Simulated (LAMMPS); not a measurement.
Symmetric tilt boundaries about [1-10] in ZnSe (zinc blende) at 0 K, each the lowest of many starting structures.

Model: classical force field (static), pair style sw, file CdTeZnSeHgS0.sw (LAMMPS).

| rotation (°) | energy | Σ | excess volume | plane |
|---|---|---|---|---|
| 38.9 | 1.16 J/m² | 9 | 0.50 Å | (114) |
| 70.5 | 1.15 J/m² | 3 | 0.53 Å | (112) |
| 130 | 0.748 J/m² | 11 | 0.20 Å | (332) |

Caution: in zinc blende a boundary also has a polarity, which the axes of the two grains fix.

Caution (row 130): the lowest energy was reached by under three starts, so a lower structure may have been missed.
